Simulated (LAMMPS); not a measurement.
Symmetric tilt boundaries about [001] in Pd (fcc) at 0 K, each the lowest of many starting structures.

Computed with classical force field (static), pair style eam, the elements' _u3.eam files (universal-3 set of Foiles, Baskes and Daw) (LAMMPS).

```json
[
 {"rotation (°)": "7.63", "energy": "0.516 J/m²", "Σ": "113", "excess volume": "0.06 Å", "plane": "(15 1 0)"},
 {"rotation (°)": "8.17", "energy": "0.538 J/m²", "Σ": "197", "excess volume": "0.07 Å", "plane": "(14 1 0)"},
 {"rotation (°)": "8.8", "energy": "0.561 J/m²", "Σ": "85", "excess volume": "0.08 Å", "plane": "(13 1 0)"},
 {"rotation (°)": "12.7", "energy": "0.665 J/m²", "Σ": "41", "excess volume": "0.07 Å", "plane": "(910)"},
 {"rotation (°)": "14.3", "energy": "0.711 J/m²", "Σ": "65", "excess volume": "0.12 Å", "plane": "(810)"},
 {"rotation (°)": "16.3", "energy": "0.739 J/m²", "Σ": "25", "excess volume": "0.13 Å", "plane": "(710)"},
 {"rotation (°)": "18.9", "energy": "0.792 J/m²", "Σ": "37", "excess volume": "0.15 Å", "plane": "(610)"},
 {"rotation (°)": "22.6", "energy": "0.835 J/m²", "Σ": "13", "excess volume": "0.18 Å", "plane": "(510)"},
 {"rotation (°)": "26", "energy": "0.876 J/m²", "Σ": "89", "excess volume": "0.20 Å", "plane": "(13 3 0)"},
 {"rotation (°)": "28.1", "energy": "0.877 J/m²", "Σ": "17", "excess volume": "0.21 Å", "plane": "(410)"},
 {"rotation (°)": "31.9", "energy": "0.888 J/m²", "Σ": "53", "excess volume": "0.18 Å", "plane": "(720)"},
 {"rotation (°)": "33.4", "energy": "0.889 J/m²", "Σ": "109", "excess volume": "0.19 Å", "plane": "(10 3 0)"},
 {"rotation (°)": "36.9", "energy": "0.875 J/m²", "Σ": "5", "excess volume": "0.25 Å", "plane": "(310)"},
 {"rotation (°)": "40", "energy": "0.920 J/m²", "Σ": "137", "excess volume": "0.24 Å", "plane": "(11 4 0)"},
 {"rotation (°)": "41.1", "energy": "0.926 J/m²", "Σ": "73", "excess volume": "0.24 Å", "plane": "(830)"},
 {"rotation (°)": "42.1", "energy": "0.932 J/m²", "Σ": "97", "excess volume": "0.23 Å", "plane": "(13 5 0)"},
 {"rotation (°)": "43.6", "energy": "0.930 J/m²", "Σ": "29", "excess volume": "0.23 Å", "plane": "(520)"},
 {"rotation (°)": "45.2", "energy": "0.937 J/m²", "Σ": "169", "excess volume": "0.23 Å", "plane": "(12 5 0)"},
 {"rotation (°)": "46.4", "energy": "0.935 J/m²", "Σ": "29", "excess volume": "0.24 Å", "plane": "(730)"},
 {"rotation (°)": "47.9", "energy": "0.935 J/m²", "Σ": "97", "excess volume": "0.23 Å", "plane": "(940)"},
 {"rotation (°)": "53.1", "energy": "0.894 J/m²", "Σ": "5", "excess volume": "0.24 Å", "plane": "(210)"},
 {"rotation (°)": "56.6", "energy": "0.876 J/m²", "Σ": "109", "excess volume": "0.21 Å", "plane": "(13 7 0)"},
 {"rotation (°)": "57.2", "energy": "0.870 J/m²", "Σ": "157", "excess volume": "0.21 Å", "plane": "(11 6 0)"},
 {"rotation (°)": "58.1", "energy": "0.860 J/m²", "Σ": "53", "excess volume": "0.21 Å", "plane": "(950)"},
 {"rotation (°)": "59.5", "energy": "0.843 J/m²", "Σ": "65", "excess volume": "0.19 Å", "plane": "(740)"},
 {"rotation (°)": "60.5", "energy": "0.829 J/m²", "Σ": "193", "excess volume": "0.19 Å", "plane": "(12 7 0)"}
]
```

Caution (rows 8.17; 8.8): the lowest energy was reached by under three starts, so a lower structure may have been missed.
